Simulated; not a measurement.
Amorphous Si18B6O45

It comes from a melt-quench run on a machine-learned potential (CHGNet), relaxed afterwards by DFT. O atoms were pushed apart under 1.9 Å during the dynamics, to hinder bonds among them. The hot cell started wider than the set density and was brought back towards it in steps. It is the lowest in DFT energy of 2 quenches. It is a model cell: composition and starting density were chosen by hand, and all elements were melted together. No dispersion term was used.

Methods: PBE, scalar-relativistic without spin-orbit coupling; r2SCAN, scalar-relativistic without spin-orbit coupling; HSE06, scalar-relativistic without spin-orbit coupling. Geometry, pressure, stress and energy are those of the PBE run. Its sampling: a 2×2×2 Γ-centred mesh; Fermi-Dirac width 0.02 eV; no spin polarisation. Other functionals are single points at the zone centre (r2SCAN at 500 eV; exact exchange cut at the cell's faces), free to take moments where seeds were set.

| Property | Result |
|---|---|
| Number of atoms in the cell | 69 |
| Density (held, not predicted) | 2.29 g/cm³ |
| Volume per atom | 13.55 Å³ |
| Pressure on a 2×2×2 Γ-centred mesh | 2.71 GPa |
| Largest force and stress component on that mesh (the relaxation ran on the zone centre alone) | 0.02 eV/Å and 4.1 GPa |
| Energy relative to alpha cristobalite + B2O3 (P3_121) (lowest mix at this level among the phases computed, not always the ambient ones) | 8.7 kJ/mol-atom |
| Gap on a 2×2×2 Γ-centred mesh (PBE) | 5.50 eV |
| Gap at the zone centre (PBE) | 5.52 eV |
| Gap at the zone centre (r2SCAN) | 6.19 eV |
| Gap at the zone centre (HSE06) | 7.35 eV |

Cut-offs for bonds: Si-Si 2.60 Å, Si-B 2.28 Å, Si-O 1.88 Å, B-B 1.97 Å, B-O 1.62 Å, O-O 1.58 Å. Two cations that share two anions don't count as bonded, nor two that share one unless they lie closer than Si-Si 2.38 Å, Si-B 2.09 Å, B-B 1.80 Å.

The mean coordination of Si by anions is 4.00 (18 with 4), the mean coordination of B by anions comes out as 3.00 (6 with 3) and the mean coordination of O comes out as 2.00 (45 with 2). The mean Si-O bond comes out as 1.630 Å (spread 0.017 Å, 72 counted) and the mean B-O bond is 1.375 Å (spread 0.012 Å, 18 counted).

Its density started from a set value of 2.29 g/cm³. The quench (nominally 180 K/ps over its main leg) was far faster than any real one, so the model tends to hold more defects than a real film. A cell of this size samples the disorder only roughly. The volume was held where the preparation left it, at a PBE pressure of 2.7 GPa. Stress components on the final sampling reach 4.1 GPa.
